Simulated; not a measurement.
Effective masses and thermopower of AlN under load (space group R3m)

Data:

```
AlN
1.0
    0.03456     2.18568     2.18568
    2.18568     0.03456     2.18568
    2.18568     2.18568     0.03456
Al N
1 1
Direct
  0.00117   0.00117   0.00117
  0.24883   0.24883   0.24883
```

All values below come from r2SCAN with spin-orbit coupling, rigid bands (plane waves, PAW). Condition of this run: biaxial stress in (111) of 9 GPa (compression positive) (the target of the relaxation). Geometry: cell and atoms relaxed with PBEsol, then loaded as said.

| Item | Result |
|---|---|
| band gap | 3.87 eV |
| electron conductivity mass (300 K, dilute) | 0.38 mₑ |
| hole conductivity mass (300 K, dilute) | 1.30 mₑ |
| effective density of states N_c (300 K) | 1.8e19 cm⁻³ |
| effective density of states N_v (300 K) | 2.6e20 cm⁻³ |
| density-of-states mass, electrons | 0.79 mₑ |
| density-of-states mass, holes | 4.7 mₑ |
| Seebeck coefficient, n-type 1e19 cm⁻³, 300 K | -269 μV/K |
| best n-type power factor at 300 K for τ = 10 fs (along the cubic axes x, y and z, which are equivalent; densities from 1e16 to 1e21 cm⁻³ tried, whether or not they can be reached) | 7.7 μW/(cm·K²) at 1e20 cm⁻³ |
| Seebeck coefficient, p-type 1e19 cm⁻³, 300 K | 496 μV/K |

Rigid bands; masses and Seebeck coefficients take one relaxation time τ for all states and one kind of carrier; polarons and phonon drag are left out. Geometry: cell and atoms relaxed with PBEsol.

The crystal is zincblende AlN (space group No. 216 without load), which the load distorts to R3m. Zincblende AlN is metastable; the form stable at room temperature and pressure is wurtzite (space group No. 186).
